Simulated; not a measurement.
**TaS2: thickness series**

The reference is TaS2 in the CdI2 type structure (space group P-3m1, No. 164; a = 3.3664 Å, c = 5.9543 Å; layered, stacked along the Cartesian z axis).

Free-standing slabs (3 atom(s) a layer) normal to the stacking axis with 15 Å of vacuum; in-plane cell relaxed.

Level of theory: Kohn–Sham DFT with the r2SCAN+rVV10 functional, run with PAW and 500 eV plane waves, no SOC.

Notes on the quantities. excess energy per area of both faces: slab less bulk energy over the cell's area: twice a surface energy; uncertain by up to 0.2 J/m².

```tsv
case	excess energy per area of both faces	in-plane lattice parameter a	thickness between the outermost nuclei	shortest interatomic distance
base	–	3.366 Å	–	2.467 Å
1 layer	0.37 J/m²	[?]	[?]	2.467 Å
2 layers	0.4 J/m²	3.368 Å	9.01 Å	2.466 Å
3 layers	0.4 J/m²	3.368 Å	14.97 Å	2.466 Å
4 layers	0.4 J/m²	3.367 Å	[?]	2.466 Å
```

Q: What belongs in the blanks?

A: 
- 1 layer, in-plane lattice parameter a: 3.369 Å
- 1 layer, thickness between the outermost nuclei: 3.04 Å
- 4 layers, thickness between the outermost nuclei: 20.92 Å

Slab and bulk use different k-meshes, which limits the precision of the excess energy. Whether these cells are dynamically stable was not tested. All final runs are without spin polarisation. An odd electron count without spin: TaS2.
